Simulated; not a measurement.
Al_P+P_Al in zinc-blende AlP (start: the P site; Al 2.39 Å away; 64-site cell, 2×2×2 shifted sampling), charge +1. These are PBE, PAW (plane waves to 420 eV) values and carry that method's errors.

- total energy of the defect cell: -41423.1831 eV
- total energy of the perfect cell: -41422.1902 eV
- valence-band maximum on the cell's zero: 4.794 eV
- image correction with alignment: 0.153 eV
- Fermi level above the maximum: 0.40 eV

Q: Work out the formation energy.

A: E_f = E(defect) − E(perfect) − Σ n μ + q (E_VBM + E_F) + E_corr = -0.993 − (0.000) + (5.194) + (0.153) = 4.35 eV.
